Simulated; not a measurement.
```xyz
32
Lattice="4.0478 0.0000 0.0000 0.0000 6.6466 0.0000 0.0000 0.0000 30.4220" Properties=species:S:1:pos:R:3 pbc="T T T"
Zn     0.0000    -0.0128     0.0989
Se     0.0000     2.4558     0.0843
Zn     2.0239     3.2943     1.2472
Se     2.0239     5.7773     1.2464
Zn     2.0239    -0.0342     3.5830
Se     2.0239     2.4535     3.5829
Zn     0.0000     3.2899     4.7508
Se     0.0000     5.7770     4.7516
Zn     0.0000    -0.0334     7.0882
Se     0.0000     2.4537     7.0874
Zn     2.0239     3.2891     8.2560
Se     2.0239     5.7768     8.2561
Zn     2.0239    -0.0290    10.5917
Se     2.0239     2.4540    10.5926
Zn     0.0000     3.3106    11.7401
Se     0.0000     5.7791    11.7547
Cd     0.0000    -0.0467    14.2970
Se     0.0000     2.5819    14.1011
Cd     2.0239     3.3105    15.6245
Se     2.0239     5.9256    15.8504
Cd     2.0239    -0.0173    18.4278
Se     2.0239     2.5971    18.1955
Cd     0.0000     3.3067    19.7264
Se     0.0000     5.9209    19.9605
Cd     0.0000    -0.0166    22.5346
Se     0.0000     2.5975    22.3005
Cd     2.0239     3.3060    23.8332
Se     2.0239     5.9204    24.0655
Cd     2.0239    -0.0128    26.6365
Se     2.0239     2.6023    26.4106
Cd     0.0000     3.2767    27.9640
Se     0.0000     5.9052    28.1599
```

Values marked by level come from PBE (plane waves to 420 eV, PAW); HSE06 (plane waves to 420 eV, PAW); HSE06 with spin-orbit coupling (plane waves to 420 eV, PAW). Geometries and values that name no level are of the first. Values not marked SOC have no spin–orbit coupling; PBE gaps are too small against experiment. Its k-point mesh 6×4×1, Fermi–Dirac width 0.01 eV. HSE06 ran on meshes of its own (4×3×1); its edges and gaps are taken over the mesh and over extra points off it, mostly where PBE has its edges.

This cell holds two materials in layers. Name them, and give its gap and band alignment.

A (10-10) superlattice of 4 layers of ZnSe and 4 of CdSe (both in the wurtzite type), in-plane lattice that of ZnSe; the cell holds Zn8Se16Cd8 (ZnSe held in this type, which need not be the stable form). Offsets are the edge of CdSe less that of ZnSe.
- strain of bulk CdSe held on this lattice, in plane and along the normal: -7.65 and -7.10 %, then +8.19 %
- PBE gap of the superlattice over the mesh and listed points off it: 0.60 eV
- HSE06 gap of the superlattice over the mesh and listed points off it: 1.56 eV
- HSE06+SOC gap of the superlattice over the mesh and listed points off it: 1.49 eV
- valence offset, CdSe less ZnSe (PBE): +0.31 eV
